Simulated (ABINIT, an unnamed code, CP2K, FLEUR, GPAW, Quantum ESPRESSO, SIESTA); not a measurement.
# CrO2 (Pnnm, 6 atoms in the cell) computed with different codes at matched settings

Self-consistent single point, at a second geometry (lattice scaled by 0.98). First geometry:

```yaml
crystal:
  lattice:
    - [4.44805, 0.00000, 0.00000]
    - [0.00000, 4.52924, 0.00000]
    - [0.00000, 0.00000, 2.98596]
  atoms:
    - { symbol: Cr, position: [0.50000, 0.50000, 0.50000], spin: 3.0 }
    - { symbol: Cr, position: [0.00000, 0.00000, 0.00000], spin: 3.0 }
    - { symbol: O, position: [0.79297, 0.18982, 0.50000] }
    - { symbol: O, position: [0.20703, 0.81018, 0.50000] }
    - { symbol: O, position: [0.29297, 0.31018, 0.00000] }
    - { symbol: O, position: [0.70703, 0.68982, 0.00000] }
```
(The spins are starting values, not results.)

Shared settings, as the unnamed code writes them: kpoints.mp_grid.grid = 4 4 5; scf.occupations.method = gaussian; scf.occupations.width = 0.272 eV. Potentials and cutoffs stand in the table.

```tsv
code	model	ΔF from the first geometry (meV/atom)	pressure (GPa)	largest force (eV/Å)	size of the net moment (μB/atom)	cutoff
Quantum ESPRESSO	PBEsol, SSSP 1.1.2 efficiency (PBE) pseudopotentials	-43.1	-5.16	0.265	0.67	55 Ry
unnamed code	PBEsol, PAW files made with PBE	-43.1	-5.49	0.268	0.67	default
ABINIT	PBEsol, norm-conserving pseudopotentials (PseudoDojo nc-sr-04 PBEsol standard)	-44.2	-5.25	0.274	0.67	1279 eV
GPAW	PBEsol, GPAW PAW datasets PBEsol (made by gpaw-setup)	-23.6	–	0.254	0.67	900 eV
FLEUR	PBEsol, all-electron FLAPW (FLEUR), scalar-relativistic valence	–	–	–	0.67	Kmax 4.7 1/bohr
CP2K	PBEsol, GPW, DZVP-MOLOPT-SR-GTH basis, GTH-PBE potentials (GTH_POTENTIALS)	-36.1	-2.81	0.232	0.67	grid 600 Ry
SIESTA	GGA PBEsol, numerical atomic orbitals DZP, PseudoDojo PBEsol standard norm-conserving potentials (rewritten from UPF to PSML)	-46.5	-5.96	0.272	0.67	grid 350 Ry
```

For the unnamed code (by 0.5 GPa) the energy change implies a higher mean pressure, against the two pressures, than for the other programs: a sign of finite-basis (Pulay) stress.

A dash marks a value that a program does not give, or that is left out as unsure.

On the unnamed code's run: the magnetic order is the one reached from the typed start; others were not searched systematically.

The spread over the programs that give each value: ΔF from the first geometry within 22.9 meV/atom; pressure within 3.15 GPa; largest force within 0.042 eV/Å; size of the net moment within 0.00 μB/atom.

CP2K and SIESTA use small atom-centred bases, whose incompleteness enters pressures, forces and empty levels differently from a plane-wave cutoff. FLEUR treats all electrons, but the usual bases taken here (sphere radii, linearisation, local orbitals, empty states) were not tested for convergence, so the values are no reference for the others. The unnamed code's pressure is given at a fixed set of plane waves, as the other plane-wave codes print theirs; with its correction for the finite basis it is -4.90 GPa (the shift of 0.59 GPa shows how far the cutoff is from converged). The pressure of GPAW is left out: its cutoff lies under the one at which its stress was checked. Its ΔF (-23.6 meV/atom) is doubtful too: the other plane-wave programs give -43.1 to -44.2, with similar forces and the same moment, so the gap is probably numerical, and it sets most of the spread in ΔF. In the pressure, CP2K (by 2.44) lies more than 1 GPa from the median of the plane-wave programs.

The shared mesh is coarse (it stands for a supercell whose shortest vector is 15 Å), so the values are not converged in it.

The starting cell comes from a database of computed structures (which also holds hypothetical and non-ambient phases and stackings), without a prior relaxation at this level. For this run, on top of that: lattice scaled by 0.98.

Keys are those of the unnamed code.
